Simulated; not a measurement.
Data:

```yaml
crystal:
  lattice:
    - [0.00000, 2.44784, 2.37440]
    - [2.44784, 0.00000, 2.37440]
    - [2.44784, 2.44784, 0.00000]
  atoms:
    - { symbol: Y, position: [0.00000, 0.00000, 0.00000] }
    - { symbol: N, position: [0.50000, 0.50000, 0.50000] }
```

No spin polarisation.

Calculations: r2SCAN (plane waves to 500 eV, PAW, without spin-orbit coupling). Γ-centred 12×12×12 mesh, Fermi–Dirac width 0.05 eV.

### Question
Predict the stress (xx, yy, zz, yz, xz, xy; compression positive).

### Answer
(2.76, 2.76, 12.13, 0.00, 0.00, 0.00) GPa.

### Question
What hole mass does the calculation give?

### Answer
0.17 mₑ along z, 1.1 mₑ across (at Γ).

### Question
Estimate the gap character.

### Answer
Indirect, Γ → M.

The cells carry an imposed strain or load. Masses are band curvatures over ±0.01 Å⁻¹ around the edge. No phonon test of stability was made. The cell was made from YN in the rock salt structure (space group Fm-3m, No. 225) by this change: uniaxial strain ε_zz = −3.00 %.

The program is a first-principles code.
